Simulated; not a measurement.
**A computed series for KF: response to strain**

The parent structure is KF in the rock salt structure (space group Fm-3m, No. 225; a = 5.3068 Å).

Strains are applied to the cell and any free atomic positions relax.

Computed with PBEsol, PAW, 420 eV (no spin-orbit coupling).

Notes on the quantities. energy relative to the base: free energy F.

```
case                        band gap  shortest interatomic distance  energy relative to the base
------------------------  ----------  -----------------------------  ---------------------------
base                         6.15 eV                        2.653 Å                   0 meV/atom
isotropic strain −3.00 %     6.64 eV                        2.574 Å                 +18 meV/atom
isotropic strain −2.50 %     6.56 eV                        2.587 Å                 +12 meV/atom
isotropic strain −1.50 %  (withheld)                        2.614 Å                +4.2 meV/atom
isotropic strain −0.50 %     6.23 eV                        2.640 Å                +0.4 meV/atom
isotropic strain +0.50 %     6.08 eV                        2.667 Å                +0.5 meV/atom
isotropic strain +1.00 %     6.00 eV                        2.680 Å                   (withheld)
isotropic strain +1.50 %     5.93 eV                        2.693 Å                +3.8 meV/atom
isotropic strain +2.00 %     5.86 eV                        2.706 Å                +6.5 meV/atom
isotropic strain +2.50 %     5.79 eV                        2.720 Å                +9.9 meV/atom
```

**Question.** Fill in the withheld entries from the trend.

**Answer.** 
- isotropic strain −1.50 %, band gap: 6.39 eV
- isotropic strain +1.00 %, energy relative to the base: +1.7 meV/atom

Whether these cells are dynamically stable was not tested.
